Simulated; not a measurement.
A periodic cell of Be (hcp) whose third vector is tilted, so that it holds one planar fault; atoms relaxed along the normal.

```
Be
1.0
    2.26477     0.00000     0.00000
    0.00000     3.56141     0.00000
    1.50985     0.00000    15.69079
Be
16
Direct
  0.42817   0.00000   0.10775
  0.47915   0.50000   0.03127
  0.35418   0.00000   0.96873
  0.89927   0.50000   0.15109
  0.26260   0.00000   0.35610
  0.31758   0.50000   0.27363
  0.84495   0.00000   0.23257
  0.73536   0.50000   0.39696
  0.09798   0.00000   0.60304
  0.15304   0.50000   0.52043
  0.68029   0.00000   0.47957
  0.57073   0.50000   0.64390
  0.93406   0.00000   0.84891
  0.98838   0.50000   0.76743
  0.51575   0.00000   0.72637
  0.40517   0.50000   0.89225
```

k-points: Γ-centred 18×11×3 mesh; occupations: Fermi-Dirac, 0.10 eV; spin polarisation not allowed. No spin-orbit coupling.

Q: By how much is the crystal slipped, and what fault energy does PBE give against the unslipped cell?

A: On the prismatic {10-10} plane the upper crystal moved by 8/12 of 1/3<11-20>, a shift of (1.51, 0.00) Å; the fault energy is 2060 mJ/m² at the held height of the stack.
